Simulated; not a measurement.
Take BaAg2GeS4 (space group I-42m, No. 121; a = 6.846 Å, c = 8.279 Å) as the base. Axes: x, y, z lie along a, b, c of the conventional cell.

All numbers come from PBE, PAW, 420 eV (no SOC).

Before the change:

| Quantity | Value |
|---|---|
| Smallest direct gap | 1.22 eV |
| Electron mass | 0.27 mₑ along c, 0.18 mₑ across (at Γ) |

The change: the cell is compressed by 3.00 % along z with no lateral relaxation, atoms relaxed at fixed cell.

Task: What happens to the smallest direct gap?

Result: The smallest direct gap decreases by 0.132 eV to 1.08 eV.

Task: What does the calculation give for the electron mass after the change?

Result: The electron mass changes from 0.27 mₑ along c, 0.18 mₑ across (at Γ) to 0.28 mₑ along z, 0.18 mₑ across (at Γ).

The cells carry an imposed strain or load. Masses are band curvatures over ±0.01 Å⁻¹ around the edge. Whether these cells are dynamically stable was not tested.
